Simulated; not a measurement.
Take a 16-atom supercell of SnS in the GeS type structure (space group Pnma, No. 62; a = 11.155 Å, b = 4.000 Å, c = 4.261 Å) at its relaxed geometry as the base.

Level of theory: PBE-D3(BJ) (plane waves to 420 eV, PAW, without spin-orbit coupling).

Before the change:

| Property | Result |
|---|---|
| Pressure | 0.0 GPa |
| Mean distance from the defect site to its nearest host atoms | 4.99 bohr |

It is then changed as follows: one Sn atom is replaced by In, atoms relaxed at fixed cell, starting from a slightly rattled geometry.

Tabulated Pauling electronegativity and covalent radius: Sn 1.96, 1.39 Å; In 1.78, 1.42 Å.

Question: Estimate the effect on the largest displacement of a host atom from its site in the perfect cell, pressure and mean distance from the defect site to its nearest host atoms.

Answer: The largest displacement of a host atom from its site in the perfect cell is 0.11 Å; the pressure goes from zero to -0.5 GPa; the mean distance from the defect site to its nearest host atoms is still 4.99 bohr.

The magnetic state is the one reached from the starting moments; the real material's order can differ, and small cells can't hold many antiferromagnetic ones. The cell is small, so the values are those of an ordered compound at a high defect concentration; dilute-limit values will differ. The mesh was chosen for an insulator and is coarse for the gapless case. Starting moments died away, wholly or in part, for In on a Sn site; another magnetic solution may exist. The defect cell is spin-polarised and ends with 0.0 μB.

The program is an electronic-structure code.
